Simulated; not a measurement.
wurtzite MgSe, (0001) cell, strained to CdS (MgSe held in this type, which need not be the stable form; held in plane at the lattice of CdS): strain -1.43 and -1.43 % in plane, +1.27 % along the normal after relaxing.

```xyz
4
Lattice="4.1963 0.0000 0.0000 -2.0981 3.6341 0.0000 0.0000 0.0000 6.9523" Properties=species:S:1:pos:R:3 pbc="T T T"
Mg     0.0000     2.4227     0.0089
Se     0.0000     2.4227     2.6052
Mg     2.0981     1.2114     3.4850
Se     2.0981     1.2114     6.0814
```

Levels used, each named beside its values: PBE (plane waves to 420 eV, PAW); HSE06 (plane waves to 420 eV, PAW); HSE06 with spin-orbit coupling (plane waves to 420 eV, PAW). Geometries and values that name no level are of the first. Values not marked SOC have no spin–orbit coupling; PBE gaps are too small against experiment. The unstrained cell, to which the strains refer, was relaxed with PBE on a 9×9×5 k-point mesh. Fermi–Dirac width 0.01 eV. HSE06 ran on meshes of its own (6×6×3); its edges and gaps are taken over the mesh and over extra points off it, mostly where PBE has its edges.

All levels ran on one geometry.

| level | mesh | gap (eV) | valence edge over the mean potential (eV) | conduction edge (eV) |
|---|---|---|---|---|
| HSE06 | 6×6×3 | 3.60 | -0.27 | 3.33 |
| HSE06+SOC | 6×6×3 | 3.46 | -0.13 | 3.33 |
